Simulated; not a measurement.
## Parameter sweep on Mo3Pt (Pm-3n, 8 atoms in the cell)

```xyz
8
Lattice="4.9870 0.0000 0.0000 0.0000 4.9870 0.0000 0.0000 0.0000 4.9870" Properties=species:S:1:pos:R:3 pbc="T T T"
Mo     1.2468     0.0000     2.4935
Mo     2.4935     3.7403     0.0000
Mo     3.7403     0.0000     2.4935
Mo     2.4935     1.2468     0.0000
Mo     0.0000     2.4935     3.7403
Mo     0.0000     2.4935     1.2468
Pt     0.0000     0.0000     0.0000
Pt     2.4935     2.4935     2.4935
```

Base run A: r2SCAN, default PAW files made with PBE, self-consistent single point.

Its settings: kpoints.mp_grid.grid = 5 5 5; kpoints.mp_grid.shift = 0.5 0.5 0.5; hamiltonian.xc = r2scan; hamiltonian.pseudopotentials = {kind: paw} (the program's default PAW files); scf.occupations.method = methfessel_paxton; scf.occupations.width = 0.1 eV.

The starting cell comes from a database of published, mostly measured structures (it also holds non-ambient and calculated ones), without a prior relaxation at this level. Spin polarisation is off. The program's pressure includes its estimate of the finite-basis (Pulay) stress.

Run A gave: pressure (GPa) 0.00.

Runs:
- B: magnetization.noncollinear: default → true; magnetization.spin_orbit: default → true [r2SCAN with spin-orbit coupling]
- C: hamiltonian.pseudopotentials: {kind: paw} (the program's default PAW files) → {kind: paw_fr}; magnetization.noncollinear: default → true; magnetization.spin_orbit: default → false
- D: hamiltonian.xc: r2scan → lda; magnetization.noncollinear: default → true; magnetization.spin_orbit: default → true [LDA (PW92) with spin-orbit coupling]

Problem. What does run D change against A?

Solution. The pressure goes from 0.00 to -9.77 GPa.

Problem. What does run B change against A?

Solution. The pressure goes from 0.00 to -0.21 GPa.

| run | pressure (GPa) |
|---|---|
| A | 0.00 |
| B | -0.21 |
| C | 0.00 |
| D | -9.77 |

Keys are those of the program.
